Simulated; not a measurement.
# Carrier properties of CdTe (Imm2)

```xyz
2
Lattice="-0.0402 3.2338 3.3208 3.2338 -0.0402 3.3208 3.1936 3.1936 0.0000" Properties=species:S:1:pos:R:3 pbc="T T T"
Cd     0.0000     0.0000    -0.0155
Te     1.5968     1.5968     1.6760
```

Method: r2SCAN with spin-orbit coupling, rigid bands (plane waves, PAW). Condition of this run: biaxial stress in (110) of -1 GPa (compression positive) (the target of the relaxation). How the cell was made: cell and atoms relaxed with PBEsol, then loaded as said.

```
Property                                                                                                                                                           Value
---------------------------------------------------------------------------------------------------------------------------------------  -------------------------------
band gap                                                                                                                                                         0.89 eV
electron conductivity mass (300 K, dilute)                                                                                                                      0.096 mₑ
hole conductivity mass (300 K, dilute)                                                                                                   0.34 (x), 0.34 (y), 0.59 (z) mₑ
effective density of states N_c (300 K)                                                                                                                      6.9e17 cm⁻³
effective density of states N_v (300 K)                                                                                                                      6.4e18 cm⁻³
density-of-states mass, electrons                                                                                                                               0.091 mₑ
density-of-states mass, holes                                                                                                                                    0.40 mₑ
Seebeck coefficient, n-type 1e19 cm⁻³, 300 K                                                                                                                    -63 μV/K
Seebeck coefficient, p-type 1e19 cm⁻³, 300 K                                                                                                                    227 μV/K
best p-type power factor at 300 K for τ = 10 fs (best axis; densities from 1e16 to 1e21 cm⁻³ tried, whether or not they can be reached)      5.3 μW/(cm·K²) at 1e20 cm⁻³
```

Rigid bands; masses and Seebeck coefficients take one relaxation time τ for all states and one kind of carrier; polarons and phonon drag are left out. Geometry: cell and atoms relaxed with PBEsol.

This is ordinary zincblende CdTe (space group No. 216 when unloaded) under biaxial tension; the load lowers its symmetry to Imm2. x, y and z are the cubic axes. The holes' conductivity tensor also has a large xy term, so its principal axes in the xy plane are [110] and [1-10]: holes are lighter along [110] and heavier along [1-10] than the x and y values say.
